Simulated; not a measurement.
```
ZnO
1.0
    3.23010     0.00000     0.00000
   -1.61505     2.79735     0.00000
    0.00000     0.00000     5.21385
Zn O
2 2
Direct
  0.66667   0.33333   0.50066
  0.33333   0.66667   0.00066
  0.66667   0.33333   0.87965
  0.33333   0.66667   0.37965
```

Question: List the harmonic phonon frequencies (cm⁻¹; finite displacements on a 6×6×4 mesh, PBEsol k mesh 12×12×4) at q = (0.000, 0.167, 0.250), (0.000, 0.000, 0.250), (0.000, 0.333, -0.500), in fractions of this cell's reciprocal vectors. At Γ leave out the LO-TO shift.

Answer: 
- (0.000, 0.167, 0.250): 62, 69, 98, 126, 141, 228, 401, 403, 428, 450, 525, 541
- (0.000, 0.000, 0.250): 38, 38, 83, 83, 99, 234, 393, 393, 415, 415, 531, 535
- (0.000, 0.333, -0.500): 104, 104, 111, 111, 235, 235, 437, 437, 443, 443, 533, 533

The PAW data sets were generated under PBE and serve the other functionals too.
